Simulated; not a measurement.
## A computed series for BeS: carrier doping

Start from BeS in the zinc blende structure (space group F-43m, No. 216).

```yaml
crystal:
  lattice:
    - [0.00000, 2.43799, 2.43799]
    - [2.43799, 0.00000, 2.43799]
    - [2.43799, 2.43799, 0.00000]
  atoms:
    - { symbol: S, position: [0.75000, 0.75000, 0.75000] }
    - { symbol: Be, position: [0.00000, 0.00000, 0.00000] }
```

Carriers are added at fixed cell with a uniform background; the Fermi–Dirac width is that of 300 K.

Levels (PAW): PBE (420 eV, without spin-orbit coupling); r2SCAN (500 eV, no spin-orbit coupling).

The base cell above is that of PBE; each level relaxes its own structures.

| case | gap between the host's bands, PBE | gap between the host's bands, r2SCAN |
|---|---|---|
| electrons 5.0×10^20 cm⁻³ | 3.13 eV | … |
| electrons 7.0×10^20 cm⁻³ | 3.13 eV | … |
| electrons 1.5×10^21 cm⁻³ | 3.11 eV | 3.57 eV |
| electrons 2.0×10^22 cm⁻³ | 2.86 eV | … |
| holes 5.0×10^20 cm⁻³ | 3.16 eV | 3.60 eV |
| holes 7.0×10^20 cm⁻³ | 3.17 eV | 3.61 eV |
| holes 1.5×10^21 cm⁻³ | 3.19 eV | … |
| holes 2.0×10^22 cm⁻³ | 3.77 eV | 4.19 eV |

Task: What belongs in the blanks?

Result: 
- electrons 5.0×10^20 cm⁻³, gap between the host's bands, r2SCAN: 3.58 eV
- electrons 7.0×10^20 cm⁻³, gap between the host's bands, r2SCAN: 3.58 eV
- electrons 2.0×10^22 cm⁻³, gap between the host's bands, r2SCAN: 3.30 eV
- holes 1.5×10^21 cm⁻³, gap between the host's bands, r2SCAN: 3.64 eV

PBE lies below r2SCAN in every row, by 0.42 eV to 0.46 eV. They put the cases in the same order.

Charged cell with a jellium background: band edges are those of the host's band count, energies are not comparable with the neutral cell, and many-body gap narrowing is missing. Stability against distortions was not tested.
